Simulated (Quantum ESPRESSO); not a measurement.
# Input and output of a self-consistent single point for LaGaO₃ (Pnma, 20 atoms in the cell) (Quantum ESPRESSO)

Level of theory: LDA (PZ), GBRV 1.5 ultrasoft (LDA) pseudopotentials (plane waves; Quantum ESPRESSO).

Input as run:

```fortran
&control
    calculation = 'scf',
    prefix = 'run',
    outdir = './work',
    pseudo_dir = './',
    tprnfor = .true.,
    tstress = .true.,
/
&system
    ibrav = 0,
    nat = 20,
    ntyp = 3,
    ecutwfc = 50,
    ecutrho = 250,
    occupations = 'fixed',
    nbnd = 104,
/
&electrons
    conv_thr = 1.0d-10,
/
ATOMIC_SPECIES
La   138.9055  la_lda_v1.uspp.F.UPF
Ga    69.7230  ga_lda_v1.4.uspp.F.UPF
O     15.9990  o_lda_v1.2.uspp.F.UPF
CELL_PARAMETERS angstrom
   5.5886900000     0.0000000000     0.0000000000
   0.0000000000     7.8785700000     0.0000000000
   0.0000000000     0.0000000000     5.5592000000
ATOMIC_POSITIONS crystal
La    0.4665300000    0.7500000000    0.4922900000
La    0.5334700000    0.2500000000    0.5077100000
La    0.0334700000    0.2500000000    0.9922900000
La    0.9665300000    0.7500000000    0.0077100000
Ga    0.5000000000    0.5000000000    0.0000000000
Ga    0.0000000000    0.5000000000    0.5000000000
Ga    0.0000000000    0.0000000000    0.5000000000
Ga    0.5000000000    0.0000000000    0.0000000000
O     0.2847700000    0.4588100000    0.7162100000
O     0.7152300000    0.5411900000    0.2837900000
O     0.2152300000    0.5411900000    0.2162100000
O     0.7847700000    0.4588100000    0.7837900000
O     0.7847700000    0.0411900000    0.7837900000
O     0.2152300000    0.9588100000    0.2162100000
O     0.7152300000    0.9588100000    0.2837900000
O     0.2847700000    0.0411900000    0.7162100000
O     0.4845600000    0.2500000000    0.0766300000
O     0.5154400000    0.7500000000    0.9233700000
O     0.0154400000    0.7500000000    0.5766300000
O     0.9845600000    0.2500000000    0.4233700000
K_POINTS automatic
4 3 4  1 1 1
```

Output (repeated stretches shortened):

```
     Message from routine setup:
     using ibrav=0 with symmetry is DISCOURAGED, use correct ibrav instead
     G-vector sticks info
     --------------------
     sticks:   dense  smooth     PW     G-vecs:    dense   smooth      PW
     Sum        3127    2505    699               110291    78863   11535

     bravais-lattice index     =            0
     lattice parameter (alat)  =      10.5611  a.u.
     unit-cell volume          =    1651.8337 (a.u.)^3
     number of atoms/cell      =           20
     number of atomic types    =            3
     number of electrons       =       192.00
     number of Kohn-Sham states=          104
     kinetic-energy cutoff     =      50.0000  Ry
     charge density cutoff     =     250.0000  Ry
     scf convergence threshold =      1.0E-10
     mixing beta               =       0.7000
     number of iterations used =            8  plain     mixing
     Exchange-correlation= SLA  PZ   NOGX NOGC
                           (   1   1   0   0   0   0   0)

     crystal axes: (cart. coord. in units of alat)
               a(1) = (   1.000000   0.000000   0.000000 )
               a(2) = (   0.000000   1.409735   0.000000 )
               a(3) = (   0.000000   0.000000   0.994723 )

     reciprocal axes: (cart. coord. in units 2 pi/alat)
               b(1) = (  1.000000  0.000000  0.000000 )
               b(2) = (  0.000000  0.709353  0.000000 )
               b(3) = (  0.000000  0.000000  1.005305 )

     ./la_lda_v1.uspp.F.UPF
     Pseudo is Ultrasoft + core correction, Zval = 11.0
     Using radial grid of  995 points,  8 beta functions with:
     Q(r) pseudized with  8 coefficients,  rinner =    1.700   1.700   1.700
                                                       1.700   1.700   1.700
                                                       1.700

     ./ga_lda_v1.4.uspp.F.UPF
     Pseudo is Ultrasoft + core correction, Zval = 19.0
   [... lines left out ...]
        18        O      tau(  18) = (   0.5154400   1.0573010   0.9184976  )
        19        O      tau(  19) = (   0.0154400   1.0573010   0.5735873  )
        20        O      tau(  20) = (   0.9845600   0.3524337   0.4211360  )

     number of k points=     8
                       cart. coord. in units 2pi/alat
        k(    1) = (   0.1250000   0.1182256   0.1256631), wk =   0.3333333
        k(    2) = (   0.1250000   0.1182256   0.3769893), wk =   0.3333333
        k(    3) = (   0.1250000  -0.3546767   0.1256631), wk =   0.1666667
        k(    4) = (   0.1250000  -0.3546767   0.3769893), wk =   0.1666667
        k(    5) = (   0.3750000   0.1182256   0.1256631), wk =   0.3333333
        k(    6) = (   0.3750000   0.1182256   0.3769893), wk =   0.3333333
        k(    7) = (   0.3750000  -0.3546767   0.1256631), wk =   0.1666667
        k(    8) = (   0.3750000  -0.3546767   0.3769893), wk =   0.1666667

     Dense  grid:   110291 G-vectors     FFT dimensions: (  54,  80,  54)

     Smooth grid:    78863 G-vectors     FFT dimensions: (  48,  72,  48)

     Initial potential from superposition of free atoms

     starting charge     187.8854, renormalised to     192.0000

     negative rho (up, down):  3.426E-01 0.000E+00
     Self-consistent Calculation

     iteration #  1     ecut=    50.00 Ry     beta= 0.70
     Davidson diagonalization with overlap
     ethr =  1.00E-02,  avg # of iterations =  2.0

     negative rho (up, down):  3.175E-01 0.000E+00

     total energy              =   -2454.36778260 Ry
     estimated scf accuracy    <       7.82346003 Ry

     iteration #  2     ecut=    50.00 Ry     beta= 0.70
     Davidson diagonalization with overlap
     ethr =  4.07E-03,  avg # of iterations =  3.0

     negative rho (up, down):  2.361E-01 0.000E+00

     total energy              =   -2456.50056686 Ry
     estimated scf accuracy    <      10.66286980 Ry

     iteration #  3     ecut=    50.00 Ry     beta= 0.70
     Davidson diagonalization with overlap
     ethr =  4.07E-03,  avg # of iterations =  2.0

     negative rho (up, down):  2.320E-01 0.000E+00

     total energy              =   -2458.40199903 Ry
     estimated scf accuracy    <       0.18512754 Ry

   [... 12 blocks of this kind left out ...]

     iteration # 16     ecut=    50.00 Ry     beta= 0.70
     Davidson diagonalization with overlap
     ethr =  2.30E-13,  avg # of iterations =  4.8

     negative rho (up, down):  2.617E-01 0.000E+00

     total energy              =   -2458.53027158 Ry
     estimated scf accuracy    <          1.7E-10 Ry

     iteration # 17     ecut=    50.00 Ry     beta= 0.70
     Davidson diagonalization with overlap
     ethr =  1.00E-13,  avg # of iterations =  2.5

     negative rho (up, down):  2.617E-01 0.000E+00
     End of self-consistent calculation

          k = 0.1250 0.1182 0.1257 (  9852 PWs)   bands (ev):

   -80.9192 -80.9192 -80.9192 -80.9192 -80.9107 -80.9107 -80.9107 -80.9107
   -80.9087 -80.9087 -80.9087 -80.9087 -19.1954 -19.1451 -19.0899 -19.0511
    -6.7934  -6.4867  -6.3495  -5.9928  -5.8764  -5.7406  -5.6023  -5.5521
    -5.4512  -5.3849  -5.2870  -5.2450  -3.0615  -2.9137  -2.8735  -2.7831
    -2.6484  -2.6167  -2.5376  -2.5123  -2.4304  -2.2364  -2.1779  -2.0443
    -2.0017  -1.9496  -1.8518  -1.8350  -1.8000  -1.7858  -1.7765  -1.7757
    -1.7672  -1.7522  -1.7509  -1.7364  -1.7301  -1.7295  -1.6749  -1.4850
    -1.3918  -0.9763  -0.9256  -0.8099   3.3625   4.8635   5.8465   6.4111
     6.6800   6.7325   7.0653   7.2043   7.6564   7.6906   8.1667   8.5024
     8.6080   8.9089   9.0378   9.1369   9.1397   9.2338   9.3059   9.3980
     9.4716   9.5835   9.6509   9.7554   9.7994   9.9008  10.0670  10.1371
    10.1640  10.2387  10.2521  10.3443  10.3927  10.4350  10.5340  10.5773
    14.3756  15.5196  15.5917  15.6964  15.7164  15.7327  15.7674  15.8036

          k = 0.1250 0.1182 0.3770 (  9856 PWs)   bands (ev):

   -80.9192 -80.9192 -80.9192 -80.9192 -80.9107 -80.9107 -80.9107 -80.9107
   -80.9087 -80.9087 -80.9087 -80.9086 -19.1639 -19.1261 -19.1101 -19.0770
    -6.6638  -6.6446  -6.5273  -6.1292  -5.9465  -5.8397  -5.6233  -5.4947
    -5.4087  -5.3386  -5.3110  -5.2735  -2.9345  -2.8770  -2.8132  -2.7991
    -2.7052  -2.6030  -2.3209  -2.2887  -2.2197  -2.1953  -2.1092  -2.0411
    -1.9384  -1.8222  -1.8133  -1.8057  -1.7968  -1.7896  -1.7810  -1.7720
    -1.7689  -1.7572  -1.7506  -1.7440  -1.7186  -1.6926  -1.5812  -1.4635
    -1.2890  -1.2592  -1.1346  -0.9505   3.9494   4.8711   5.1247   5.6686
     6.9140   7.0488   7.4183   7.4591   7.8346   7.9021   8.1246   8.1735
     8.4525   8.6181   8.7430   8.8050   8.9339   9.0744   9.1843   9.2875
     9.3736   9.5056   9.5576   9.6711   9.7631   9.7808   9.9057   9.9241
    10.0576  10.1810  10.2741  10.3906  10.4435  10.5183  10.5854  10.5979
    15.1950  15.6039  15.6602  15.7172  15.7301  15.7466  15.8068  15.8130

   [... lines left out ...]
     highest occupied, lowest unoccupied level (ev):    10.6827   14.3756
!    total energy              =   -2458.53027158 Ry
   [... lines left out ...]
     atom    9 type  3   force =    -0.00046905    0.00011382    0.00131098
     atom   10 type  3   force =     0.00046905   -0.00011382   -0.00131098
     atom   11 type  3   force =     0.00046905   -0.00011382    0.00131098
     atom   12 type  3   force =    -0.00046905    0.00011382   -0.00131098
     atom   13 type  3   force =    -0.00046905   -0.00011382   -0.00131098
     atom   14 type  3   force =     0.00046905    0.00011382    0.00131098
     atom   15 type  3   force =     0.00046905    0.00011382   -0.00131098
     atom   16 type  3   force =    -0.00046905   -0.00011382    0.00131098
     atom   17 type  3   force =    -0.00172727    0.00000000   -0.00171584
     atom   18 type  3   force =     0.00172727    0.00000000    0.00171584
     atom   19 type  3   force =     0.00172727    0.00000000   -0.00171584
     atom   20 type  3   force =    -0.00172727   -0.00000000    0.00171584

     Total force =     0.009235     Total SCF correction =     0.000002

     negative rho (up, down):  2.617E-01 0.000E+00
          total   stress  (Ry/bohr**3)                   (kbar)     P=     -110.11
  -0.00074781   0.00000000   0.00000000         -110.01        0.00        0.00
   0.00000000  -0.00074687   0.00000000            0.00     -109.87        0.00
   0.00000000   0.00000000  -0.00075094            0.00        0.00     -110.47

   JOB DONE.
```

The run converged in 17 iterations.

The starting cell comes from a database of computed structures (which also holds hypothetical and non-ambient phases and stackings), without a prior relaxation at this level. With a pressure of about -11 GPa the cell is away from its equilibrium volume at this level. The shifted mesh does not hold Γ, so a gap read on it misses any band edge there.

Cost on one core of a shared machine: roughly 10 min.
